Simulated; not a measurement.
Start from a 10-atom supercell of KTaO$_{3}$ in the cubic perovskite structure (space group Pm-3m, No. 221; a = 3.984 Å) at its relaxed geometry.

Method: Kohn–Sham DFT with the PBEsol functional, run with PAW and 420 eV plane waves, spin-orbit coupling left out, earlier PAW set.

For the base:

| Item | Value |
|---|---|
| Pressure | 0.0 GPa |

One thing is altered: a neutral O interstitial (started 1.99 Å from the nearest host atom), atoms relaxed at fixed cell, starting from a slightly rattled geometry.

**Question.** Predict the new final site of the added atom.

**Answer.** The final site of the added atom comes out as 1 O at 1.44 Å and 1 Ta at 1.93 Å and 2 K at 2.36 Å.

**Question.** How does this affect the pressure?

**Answer.** The pressure goes from zero to 13.1 GPa.

**Question.** What does the calculation give for the largest displacement of a host atom from its site in the perfect cell after the change?

**Answer.** The largest displacement of a host atom from its site in the perfect cell is 0.34 Å.

The cell is small, so the values are those of an ordered compound at a high defect concentration; dilute-limit values will differ. Seeded moments were not kept for O interstitial (started 1.99 Å from the nearest host atom). The defect cell is spin-polarised and ends with 0.0 μB.
